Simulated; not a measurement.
Response to strain in BaZrO3

Take BaZrO3 in the cubic perovskite structure (space group Pm-3m, No. 221; a = 4.181 Å) as the base. Axes: x, y, z lie along the cube axes.

Strains are applied to the five-atom cell, and the out-of-plane vector relaxes. Symmetry (P4/mmm under strain) holds the atoms at their ideal sites, so octahedral tilts and polar shifts, which compression can favour, are left out.

Method: PBEsol, PAW, cutoff 420 eV, no SOC.

Notes on the quantities. in-plane stress: mean in-plane stress (compression positive); energy relative to the base: free energy F.

```tsv
change	in-plane stress	energy relative to the base	ratio −ε⊥/ε∥
base	–	0 meV/atom	–
biaxial strain −3.00 %, plane normal [001], relaxed out of plane	+12.9 GPa	+33 meV/atom	0.56
biaxial strain −2.40 %, plane normal [001], relaxed out of plane	[?]	[?]	0.55
biaxial strain −1.80 %, plane normal [001], relaxed out of plane	+7.2 GPa	+11 meV/atom	0.54
biaxial strain −1.20 %, plane normal [001], relaxed out of plane	[?]	[?]	0.53
```

Question: Complete the table.

Answer: 
- biaxial strain −2.40 %, plane normal [001], relaxed out of plane, in-plane stress: +10.0 GPa
- biaxial strain −2.40 %, plane normal [001], relaxed out of plane, energy relative to the base: +21 meV/atom
- biaxial strain −1.20 %, plane normal [001], relaxed out of plane, in-plane stress: +4.7 GPa
- biaxial strain −1.20 %, plane normal [001], relaxed out of plane, energy relative to the base: +4.9 meV/atom

No phonon test of stability was made.
